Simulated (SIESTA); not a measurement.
Input and output of a relaxation of the atoms for Ge (R-3m, 2 atoms in the cell) (SIESTA).

Computed with GGA PBE, numerical atomic orbitals DZP, PseudoDojo PBE standard norm-conserving potentials (rewritten from UPF to PSML) (SIESTA).

The change in words: one atom moved by 0.15 angstrom; MD.TypeOfRun: default → FIRE; MD.Steps: default → 40; MD.MaxForceTol: default → 0.02 eV/Ang. Reference geometry:
```
Ge
1.0
    0.00000     2.84314     2.84314
    2.84314     0.00000     2.84314
    2.84314     2.84314     0.00000
Ge
2
Direct
  0.00000   0.00000   0.00000
  0.25000   0.25000   0.25000
```

Reference input (self-consistent single point, DFT, GGA PBE, numerical atomic orbitals DZP, PseudoDojo PBE standard norm-conserving potentials (rewritten from UPF to PSML)): XC.functional = GGA; XC.authors = PBE; potentials = PseudoDojo PBE standard; PAO.BasisSize = DZP; PAO.EnergyShift = 0.01 Ry; MeshCutoff = 300 Ry; kgrid.MonkhorstPack = 7 7 7; OccupationFunction = FD; ElectronicTemperature = 10 meV; MaxSCFIterations = 150; SCF.Mixer.Method = Pulay; SCF.Mixer.Weight = 0.25. This run's input differs from it in these lines:

```diff
@@ -17,3 +17,3 @@
 %block AtomicCoordinatesAndAtomicSpecies
-     0.000000000    0.000000000    0.000000000  1
+     0.086602197    0.086602197    0.086602197  1
      1.421572500    1.421572500    1.421572500  1
@@ -40,2 +40,5 @@
 Diag.ParallelOverK           true
+MD.TypeOfRun                 FIRE
+MD.Steps                     40
+MD.MaxForceTol               0.02 eV/Ang
 WriteForces                  true
```

Output (repeated stretches shortened):

```
        iscf     Eharris(eV)        E_KS(eV)     FreeEng(eV)     dDmax    Ef(eV) dHmax(eV)
   scf:    1    -4858.736677    -4858.557816    -4858.557974  0.675732 -3.377599  1.700611
   scf:    2    -4858.597848    -4858.578254    -4858.578412  0.042570 -3.444534  1.166845
   scf:    3    -4858.609526    -4858.595629    -4858.595788  0.085642 -3.574692  0.039756
   scf:    4    -4858.595805    -4858.595723    -4858.595882  0.003662 -3.546649  0.018170
   scf:    5    -4858.595727    -4858.595726    -4858.595885  0.002394 -3.542208  0.010860
   scf:    6    -4858.595730    -4858.595728    -4858.595888  0.000586 -3.543099  0.001512
   scf:    7    -4858.595728    -4858.595728    -4858.595888  0.000057 -3.543215  0.000033
   scf:    8    -4858.595728    -4858.595728    -4858.595888  0.000005 -3.543204  0.000076
SCF Convergence by DM+H criterion
max |DM_out - DM_in|         :     0.0000053856
max |H_out - H_in|      (eV) :     0.0000762334
SCF cycle converged after 8 iterations

Using DM_out to compute the final energy and forces

siesta: E_KS(eV) =            -4858.5957

siesta: E_KS - E_eggbox =     -4858.5957

siesta: Atomic forces (eV/Ang):
     1   -1.232200   -1.232200   -1.232199
     2    1.228866    1.228866    1.228866
   Tot   -0.003334   -0.003334   -0.003334
   Max    1.232200
   Res    1.230534    sqrt( Sum f_i^2 / 3N )
   Max    1.232200    constrained

Stress tensor Voigt[x,y,z,yz,xz,xy] (kbar):      -48.18      -48.18      -48.18      -37.82      -37.82      -37.82
(Free)E + p*V (eV/cell)    -4857.2138
Target enthalpy (eV/cell)    -4858.5959
FIRE: No of elements:      6

                        Begin FIRE opt. move =      5
   [... lines left out ...]
outcell: Cell volume (Ang**3)        :     45.9650
        iscf     Eharris(eV)        E_KS(eV)     FreeEng(eV)     dDmax    Ef(eV) dHmax(eV)
siesta: FreeEng =     -4858.744877
siesta: Cell volume =         45.964975 Ang**3
siesta:          42.42282931         43.09986655  kBar
   [... lines left out ...]

              0.051   0.042
   2 14.000   1.441   0.094   0.377   0.377   0.377   0.357   0.357   0.357
              2.005   2.005   2.007   2.005   2.007   0.051   0.051   0.042

              0.051   0.042

mulliken: Qtot =       28.000

Mulliken Atomic Populations:
Atom #   charge [q] valence [e]  Species
     1    -0.000045   14.000045  Ge
     2     0.000045   13.999955  Ge
 Total    -0.000000
```

The run converged. 

Summary of the result:
- Free energy E − TS = -4858.7449 eV
- Top of the valence band (on the code's own zero) = -3.57 eV
- Gap on the k-point mesh = 0.02 eV
- Pressure = 4.24 GPa
- Largest force (vector length) = 0.025 eV/Å
- Relaxation steps = 6

The starting cell has typed, rounded lattice constants, without a prior relaxation at this level. Its lattice was rescaled by up to half a per cent. For this run, on top of that: one atom moved by 0.15 angstrom. Values carry the incompleteness of an atom-centred basis.

Cost on one core of a shared machine: roughly 30 s.
